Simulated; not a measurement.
Start from SnO2 in the rutile structure (space group P4_2/mnm, No. 136).

```
SnO2
1.0
    4.75991     0.00000     0.00000
    0.00000     4.75991     0.00000
    0.00000     0.00000     3.20075
Sn O
2 4
Direct
  0.00000   0.00000   0.00000
  0.50000   0.50000   0.50000
  0.30591   0.30591   0.00000
  0.80591   0.19409   0.50000
  0.19409   0.80591   0.50000
  0.69409   0.69409   0.00000
```

The other end (x = 1) is SiO₂ in the rutile structure (space group P4_2/mnm, No. 136): 7.79 Å³/atom, gap 6.51 eV.

Level of theory: r2SCAN, PAW, 500 eV (no spin-orbit coupling).

Before the change:

- Valence-band top at Γ: 0.00, -0.77, -0.77 eV
- Band gap: 1.77 eV

Modification: Si replaces 25.0 % of the Sn, ordered in a cell of 12 atoms (starting symmetry C2/m) and fully relaxed.

Starting cell:

```
CELL_PARAMETERS angstrom
     -4.61455     0.00000     0.00000
      0.00000    -4.61455     3.10301
      0.00000     4.61455     3.10301
ATOMIC_POSITIONS crystal
  Sn 0.00000 0.00000 0.00000
  Si 0.00000 0.50000 0.50000
  Sn 0.50000 0.00000 0.50000
  Sn 0.50000 0.50000 0.00000
  O  0.69409 0.84704 0.15296
  O  0.69409 0.34704 0.65296
  O  0.19409 0.15296 0.34704
  O  0.19409 0.65296 0.84704
  O  0.80591 0.84704 0.65296
  O  0.80591 0.34704 0.15296
  O  0.30591 0.65296 0.34704
  O  0.30591 0.15296 0.84704
```

Question: What happens to the valence-band top at Γ?

Answer: The valence-band top at Γ (three highest levels, from the VBM) changes from 0.00, -0.77, -0.77 eV to 0.00, -0.65, -0.83 eV.

Question: Estimate the effect on the mixing energy.

Answer: The mixing energy is +78 meV/atom.

Question: What does the calculation give for the band gap after the change?

Answer: The band gap goes up by 0.38 eV (1.77 eV → 2.15 eV).

Question: How does this affect the deviation of the volume from the linear?

Answer: The deviation of the volume from the linear (Vegard-type) interpolation is -1.1 %.

Each cell is one ordered arrangement of few atoms, which overstates ordering effects compared with a random alloy. Stability against distortions was not tested.
